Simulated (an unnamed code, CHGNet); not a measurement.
# Corundum Ti2O3: properties by level of theory

```tsv
level (code)	equilibrium lattice constant a (Å)	c axis length (Å)
CHGNet 0.3.0	5.026	14.480
CHGNet-r²SCAN	5.115	13.727
PBE (unnamed code)	5.099	14.015
PBEsol (unnamed code)	5.039	13.882
```

Caveats: the PBE and PBEsol runs both close the gap of the solid, which is a narrow-gap semiconductor at low temperature. Both started with magnetic moments and ended non-magnetic. The unnamed code's density-functional and Hartree–Fock values are scalar-relativistic unless marked +SOC, with PAW data made under PBE.

The computed numbers hold no vibrational or temperature effects.

The unnamed code is a program for electronic structure.
